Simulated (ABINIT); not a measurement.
```yaml
crystal:
  lattice:
    - [3.81706, 0.00000, 0.00000]
    - [0.00000, 3.81706, 0.00000]
    - [0.00000, 0.00000, 3.81706]
  atoms:
    - { symbol: Ir, position: [0.00000, 0.00000, 0.00000] }
    - { symbol: Rh, position: [0.00000, 0.50000, 0.50000] }
    - { symbol: Rh, position: [0.50000, 0.00000, 0.50000] }
    - { symbol: Rh, position: [0.50000, 0.50000, 0.00000] }
```

Level of theory: LDA (PW92), PAW (JTH v2.0 LDA PAW) (plane waves; ABINIT).

The set-up and first iterations of an ABINIT log for IrRh3 (Pm-3m, 4 atoms in the cell):

```
 DATASET    1 : space group Pm -3 m (#221); Bravais cP (primitive cubic)

 DATASET    2 : space group Pm -3 m (#221); Bravais cP (primitive cubic)

 -outvars: echo values of preprocessed input variables --------
            acell      7.2131980328E+00  7.2131980328E+00  7.2131980328E+00 Bohr
             ecut      2.10000000E+01 Hartree
           enunit           2
           getden1          0
           getden2          1
             iscf1         17
             iscf2         -2
              ixc       -1012
           jdtset        1    2
           kptopt1          1
           kptopt2         -5
         kptrlatt        6    0    0      0    6    0      0    0    6
          kptrlen1     4.32791882E+01
          kptrlen2     3.00000000E+01
            natom           4
            nband1         42
            nband2         46
           nbdbuf1          0
           nbdbuf2          2
           ndtset           2
   [... lines left out ...]
           useylm           1
             xred      0.0000000000E+00  0.0000000000E+00  0.0000000000E+00
                       0.0000000000E+00  5.0000000000E-01  5.0000000000E-01
                       5.0000000000E-01  0.0000000000E+00  5.0000000000E-01
                       5.0000000000E-01  5.0000000000E-01  0.0000000000E+00
            znucl       77.00000   45.00000

== DATASET  1 ==================================================================

 Real(R)+Recip(G) space primitive vectors, cartesian coordinates (Bohr,Bohr^-1):
 R(1)=  7.2131980  0.0000000  0.0000000  G(1)=  0.1386348  0.0000000  0.0000000
 R(2)=  0.0000000  7.2131980  0.0000000  G(2)=  0.0000000  0.1386348  0.0000000
 R(3)=  0.0000000  0.0000000  7.2131980  G(3)=  0.0000000  0.0000000  0.1386348
 Unit cell volume ucvol=  3.7530432E+02 bohr^3
 Angles (23,13,12)=  9.00000000E+01  9.00000000E+01  9.00000000E+01 degrees

 Coarse grid specifications (used for wave-functions):

 getcut: wavevector=  0.0000  0.0000  0.0000  ngfft=  30  30  30
         ecut(hartree)=     21.000   => boxcut(ratio)=   2.01613

 Fine grid specifications (used for densities):

 getcut: wavevector=  0.0000  0.0000  0.0000  ngfft=  45  45  45
         ecut(hartree)=     42.000   => boxcut(ratio)=   2.09091

   6.51868561E+03                                ecore*ucvol(ha*bohr**3)

_setup2: Arith. and geom. avg. npw (full set) are    1723.542    1723.511
--- !BeginCycle
solver: {iscf: 17, nstep: 80, nline: 4, wfoptalg: 10, }
tolerances: {tolvrs: 1.00E-12, }
...

     iter   Etot(hartree)      deltaE(h)  residm     nres2
 ETOT  1  -392.25606460345    -3.923E+02 3.010E+01 5.623E+01
 ETOT  2  -412.47333663626    -2.022E+01 1.679E-01 5.354E+01
 ETOT  3  -412.43333208484     4.000E-02 4.222E-01 3.407E+01
 ETOT  4  -412.36245157882     7.088E-02 7.050E-02 4.947E+00
 ETOT  5  -412.37698273036    -1.453E-02 1.888E-01 1.332E+00
```

### Question
How does the run end?

### Answer
The run ended unconverged in one of its stages. The self-consistent stage converges in 17 steps. The band-structure stage that follows at fixed density uses up its 80 steps with a largest residual of 1.473E-11, above the 1E-12 asked for. Its bands are still given, but they miss that strict threshold. The log goes on:

```
   [... 8 lines left out ...]
 ETOT 14  -412.37668069126     3.496E-11 3.704E-04 5.412E-10
 ETOT 15  -412.37668069126    -4.150E-12 5.384E-04 3.311E-11
 ETOT 16  -412.37668069126     5.684E-14 3.591E-04 2.487E-12
 ETOT 17  -412.37668069126     2.217E-12 4.260E-04 6.009E-14
 At SCF step   17       nres2   =  6.01E-14 < tolvrs=  1.00E-12 =>converged.

 Cartesian components of stress tensor (hartree/bohr^3)
  sigma(1 1)=  4.15890573E-04  sigma(3 2)=  0.00000000E+00
  sigma(2 2)=  4.15890573E-04  sigma(3 1)=  0.00000000E+00
  sigma(3 3)=  4.15890573E-04  sigma(2 1)=  0.00000000E+00

 ----iterations are completed or convergence reached----

 reduced coordinates (array xred) for    4 atoms
       0.000000000000      0.000000000000      0.000000000000
       0.000000000000      0.500000000000      0.500000000000
       0.500000000000      0.000000000000      0.500000000000
       0.500000000000      0.500000000000      0.000000000000
 cartesian forces (eV/Angstrom) at end:
    1     -0.00000000000000    -0.00000000000000    -0.00000000000000
    2     -0.00000000000000    -0.00000000000000    -0.00000000000000
    3     -0.00000000000000    -0.00000000000000    -0.00000000000000
   [... lines left out ...]
 Fermi (or HOMO) energy (hartree) =   0.58168   Average Vxc (hartree)=  -0.49469
 Fermi (or HOMO) energy (eV) =  15.82833   Average Vxc (eV)= -13.46116
total_energy        : -4.12376680753569E+02
-Cartesian components of stress tensor (GPa)         [Pressure= -1.2236E+01 GPa]
 Unit cell volume ucvol=  3.7530432E+02 bohr^3
   [... lines left out ...]

 scprqt:  WARNING -
  nstep=   80 was not enough non-SCF iterations to converge;
  maximum residual=  1.473E-11 exceeds tolwfr=  1.000E-12

 ----iterations are completed or convergence reached----

 reduced coordinates (array xred) for    4 atoms
       0.000000000000      0.000000000000      0.000000000000
       0.000000000000      0.500000000000      0.500000000000
       0.500000000000      0.000000000000      0.500000000000
       0.500000000000      0.500000000000      0.000000000000

 Calculation completed.
```

The starting cell comes from a database of computed structures (which also holds hypothetical and non-ambient phases and stackings), without a prior relaxation at this level.

The run was DFT, LDA (PW92), plane waves, PAW (JTH v2.0 LDA PAW). Main settings of its input:

* **pseudos**: [Ir.LDA_PW-JTH.xml, Rh.LDA_PW-JTH.xml]
* **ecut**: 42 Ry
* **pawecutdg**: 84 Ry
* **occopt**: 3
* **tsmear**: 0.1 eV
* **ngkpt**: 6 6 6
* **nshiftk**: 1
* **shiftk**: 0 0 0
* **potentials**: JTH v2.0 LDA PAW
* **nband**: 42
* **kptopt**: 1
* **nstep**: 80

These are the values that this program gave, and no reference: the one-centre exchange-correlation terms come from a truncated expansion.
